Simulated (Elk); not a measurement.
## Several settings converged on Cr (P4/nmm, 2 atoms in the cell)

```
Cr
1.0
    2.87136     0.00000     0.00000
    0.00000     2.87136     0.00000
    0.00000     0.00000     2.87136
Cr
2
Direct
  0.00000   0.00000   0.01741
  0.50000   0.50000   0.50000
```
Moments meant for the start (each program seeds them in its own way; μB, in the order of the atoms Cr Cr): 1.5 -1.5.

Base method: PBE, all-electron FP-LAPW, Elk's shipped species files, default APW+lo basis (Elk 10.2.4).

Base settings: xctype = 20; spinpol = true; rgkmax = 7; stype = 3; swidth = 0.00367493 Ha; ngridk = 4 4 4; reducebf = 0.7; nempty = 10 per atom; bfcmt = [[0.0, 0.0, -1.5], [0.0, 0.0, 1.5]].

**The setting gmaxvr**

The mesh stays at the base's, so the ladder's end is converged at best in this setting alone.

Only quantities that move along the ladder and can be compared are tabulated.

```csv
gmaxvr,free energy less the last step's (meV/atom)
8 1/bohr,0.32
10 1/bohr,0.95
12 1/bohr,0.24
14 1/bohr,-0.05
16 1/bohr,0.24
20 1/bohr,0.21
24 1/bohr,0.00
```

Coarsest gmaxvr that holds the free energy within 0.5 meV/atom of the last step, with all finer ones: 12 1/bohr; the step before is off by 0.95 meV/atom.

**The setting lmaxo**

The mesh stays at the base's, so the ladder's end is converged at best in this setting alone.

Only quantities that move along the ladder and can be compared are tabulated.

```tsv
lmaxo	free energy less the last step's (meV/atom)
3	45.98
4	-5.59
5	2.76
7	-0.72
8	0.00
```

Coarsest lmaxo that holds the free energy within 2 meV/atom of the last step, with all finer ones: 7; the step before is off by 2.8 meV/atom.

On the base run: the starting cell has typed, rounded lattice constants, without a prior relaxation at this level. Its lattice was rescaled by up to half a per cent. One atom was moved a little off its site on purpose. The starting moments vanished: the run ended non-magnetic, which need not be the lowest state. Values depend on the basis (sphere radii, cutoffs, local orbitals), which need not be converged. Without a gap this mesh is coarse (it stands for a supercell whose shortest vector is 11 Å).
